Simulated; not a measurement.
Start from HgTe in the zinc blende structure (space group F-43m, No. 216).

```
CELL_PARAMETERS angstrom
      0.00000     3.25489     3.25489
      3.25489     0.00000     3.25489
      3.25489     3.25489     0.00000
ATOMIC_POSITIONS crystal
  Hg 0.00000 0.00000 0.00000
  Te 0.25000 0.25000 0.25000
```

Cartesian axes are those of the cell as printed.

Method: PBEsol (PAW, without spin-orbit coupling).

For the base:

The pressure is 0.0 GPa and the band gap comes out as zero. The shortest interatomic distance comes out as 2.819 Å.

One thing is altered: the cell is stretched by 3.00 % along z with no lateral relaxation; the atoms relax in the strained cell.

Q: What happens to the pressure, energy relative to the base, band gap and shortest interatomic distance?

A: The pressure (mean of the normal stresses, compression positive) goes from zero to -1.2 GPa; the energy rises by 4.9 meV/atom; the band gap remains zero; the shortest interatomic distance increases by 0.028 Å (2.819 Å → 2.847 Å).

A case with no gap was solved on a k-mesh chosen for an insulator, which is coarse for it. Spin-orbit coupling, missing from the scalar runs, can matter with Hg and Te. Stability against distortions was not tested. All final runs are without spin polarisation. The zero gap of unstrained HgTe is a property of the material, a semimetal with inverted bands.
